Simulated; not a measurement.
# Hypothetical CdI2 type HfO2: element substitutions

Start from HfO₂ in the CdI2 type structure (space group P-3m1, No. 164; a hypothetical phase, not in the database extracts checked; layered, stacked along the Cartesian z axis).

```xyz
3
Lattice="3.2266 0.0000 0.0000 -1.6133 2.7943 0.0000 0.0000 0.0000 4.5562" Properties=species:S:1:pos:R:3 pbc="T T T"
Hf     0.0000     0.0000     0.0000
O      0.0000     1.8629     0.9606
O      1.6133     0.9314     3.5956
```

Each row replaces one element on all its sites; cell and atoms are relaxed.

Method: DFT with r2SCAN+rVV10, PAW potentials and a 500 eV plane-wave cutoff, without spin-orbit coupling.

| variant | c/a ratio | shortest interatomic distance |
|---|---|---|
| base | 1.412 | 2.096 Å |
| O → F | 1.840 | 2.249 Å |
| Hf → Ta | 1.516 | 2.066 Å |
| Hf → Al | 1.402 | 1.892 Å |

The magnetic state is the one reached from the starting moments; the real material's order can differ, and small cells can't hold many antiferromagnetic ones. No phonon test of stability was made. As relaxed here, HfF2 and AlO2 are hypothetical phases, not in the database extracts checked. No Hubbard U is applied, and correlation can decide whether such a compound is a metal. Spin-polarised in the final run: TaO2 and AlO2; the other runs are not. HfF2 changed shape markedly on relaxing, but kept the space group P-3m1 and six equal Hf–F distances around each Hf.
